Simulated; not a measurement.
```xyz
20
Lattice="4.7075 0.0000 0.0000 0.0000 6.6574 0.0000 0.0000 0.0000 23.2679" Properties=species:S:1:pos:R:3 pbc="T T T"
Ba     0.0000     0.0000     0.0419
S      0.0000     3.3287    -0.0200
Ba     2.3537     3.3287     2.1793
S      2.3537     0.0000     2.2412
Ba     0.0000     0.0000     4.4841
Se     0.0000     3.3287     4.5176
Ba     2.3537     3.3287     6.8704
Se     2.3537     0.0000     6.8523
Ba     0.0000     0.0000     9.2083
Se     0.0000     3.3287     9.2193
Ba     2.3537     3.3287    11.5719
Se     2.3537     0.0000    11.5638
Ba     0.0000     0.0000    13.9173
Se     0.0000     3.3287    13.9254
Ba     2.3537     3.3287    16.2809
Se     2.3537     0.0000    16.2698
Ba     0.0000     0.0000    18.6187
Se     0.0000     3.3287    18.6369
Ba     2.3537     3.3287    21.0050
Se     2.3537     0.0000    20.9715
```

Method: PBE (plane waves to 420 eV, PAW). Scalar-relativistic, without spin–orbit coupling; PBE gaps are too small against experiment. Its k-point mesh 5×4×1, Fermi–Dirac width 0.01 eV.

Task: This cell holds two materials in layers. Name them, and give its gap.

Result: A (110) superlattice of 2 layers of BaS and 8 of BaSe (both in the rock salt type), in-plane lattice that of BaSe; the cell holds Ba10S2Se8.
```
Quantity                                                             Result
------------------------------------------------------------------  -------
PBE gap of the superlattice over the mesh and listed points off it  2.05 eV
```
